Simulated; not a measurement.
A computed series for CsSnI3: response to strain

Take CsSnI3 in the cubic perovskite structure (space group Pm-3m, No. 221; a = 6.2713 Å) as the base.

Strains are applied to the cell and any free atomic positions relax.

All numbers come from PBE, spin-orbit coupling left out.

Notes on the quantities. energy relative to the base: free energy F.

```tsv
isotropic strain (%)	energy relative to the base (meV/atom)
-3	24.9
-2.4	16.2
-1.8	9.4
-1.2	4.5
-0.6	?
0	0.0
```

Fit ΔE = Aε² + Bε³ (ε in %) to the rows shown and predict the withheld row.

Least squares on the printed values gives A = 3.13 and B = 0.12 meV/atom (largest residual 0.2 meV/atom); this predicts 1.1 meV/atom, and the run gives 1.4 meV/atom, 0.3 higher.

Stability against distortions was not tested. The final runs are not spin-polarised. Many cubic perovskites are stable only at high temperature; tilts and polar distortions were not tested.
